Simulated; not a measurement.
Antifluorite K2O was calculated with PBEsol (PAW).

Numerical settings: plane-wave cutoff 520 eV, 10×10×10 k mesh, Fermi–Dirac smearing 0.01 eV, scalar-relativistic PAW data made under PBE.

Energies at three volumes about the minimum:

```tsv
V (Å³/atom)	E − E_lowest (meV/atom)
20.765	0.85
21.188	0.00
21.612	0.79
```

Problem. Fit a parabola by hand: where is the minimum, what lattice constant follows, and what is the bulk modulus?

Solution. Slopes: (0.00 − 0.85)/(21.188 − 20.765) = -2.009 and (0.79 − 0.00)/(21.612 − 21.188) = 1.863 meV/Å³. Curvature E″ = 2 × (1.863 − (-2.009))/(21.612 − 20.765) = 9.143 meV/Å⁶. From the middle of the first interval, the slope vanishes at V0 = 20.9765 − (-2.009)/9.143 = 21.196 Å³/atom. B = V0 E″ = 21.196 × 9.143 meV/Å³ × 0.1602 GPa per meV/Å³ = 31.0 GPa. With 12 atoms in the cube, a = (12 × 21.196)^(1/3) = 6.336 Å. The full Birch–Murnaghan fit to all volumes gives V0 = 21.189 Å³/atom and B0 = 30.9 GPa.

Measured, for comparison: lattice constant a 6.440 Å (temperature not stated, not corrected to a static lattice; as tabulated in Syrotyuk et al. (2015), arXiv:1510.06546).
